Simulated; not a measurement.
rock salt MgO, (001) cell, strained to MgO +1.0% (held in plane at the lattice of MgO strained by +1 %): strain +1.00 and +1.00 % in plane, -0.65 % along the normal after relaxing.

```yaml
crystal:
  lattice:
    - [3.03784, 0.00000, 0.00000]
    - [0.00000, 3.03784, 0.00000]
    - [0.00000, 0.00000, 4.22598]
  atoms:
    - { symbol: Mg, position: [0.00000, 0.00000, 0.00000] }
    - { symbol: O, position: [0.50000, 0.50000, 0.00000] }
    - { symbol: Mg, position: [0.50000, 0.50000, 0.50000] }
    - { symbol: O, position: [0.00000, 0.00000, 0.50000] }
```

Values marked by level come from PBE (plane waves to 420 eV, PAW); r2SCAN (plane waves to 500 eV, PAW); PBE with spin-orbit coupling (plane waves to 420 eV, PAW); HSE06 (plane waves to 420 eV, PAW); HSE06 with spin-orbit coupling (plane waves to 420 eV, PAW). Geometries and values that name no level are of the first. Values not marked SOC have no spin–orbit coupling; PBE gaps are too small against experiment. Its k-point mesh 10×10×7, Fermi–Dirac width 0.01 eV. HSE06 ran on meshes of its own (7×7×5, 6×6×4); its edges and gaps are taken over the mesh and over extra points off it, mostly where PBE has its edges.

All levels ran on one geometry.

```json
[
 {"level": "PBE", "mesh": "10×10×7", "gap (eV)": "4.32", "valence edge over the mean potential (eV)": "4.77", "conduction edge (eV)": "9.10"},
 {"level": "r2SCAN", "mesh": "10×10×7", "gap (eV)": "5.19", "valence edge over the mean potential (eV)": "4.36", "conduction edge (eV)": "9.55"},
 {"level": "HSE06", "mesh": "7×7×5", "gap (eV)": "(withheld)", "valence edge over the mean potential (eV)": "(withheld)", "conduction edge (eV)": "(withheld)"},
 {"level": "PBE+SOC", "mesh": "10×10×7", "gap (eV)": "4.31", "valence edge over the mean potential (eV)": "4.78", "conduction edge (eV)": "9.10"},
 {"level": "HSE06+SOC", "mesh": "6×6×4", "gap (eV)": "(withheld)", "valence edge over the mean potential (eV)": "(withheld)", "conduction edge (eV)": "(withheld)"}
]
```

Fill in the missing entries.


- HSE06, gap (eV): 6.02
- HSE06, valence edge over the mean potential (eV): 3.54
- HSE06, conduction edge (eV): 9.56
- HSE06+SOC, gap (eV): 6.01
- HSE06+SOC, valence edge over the mean potential (eV): 3.55
- HSE06+SOC, conduction edge (eV): 9.56
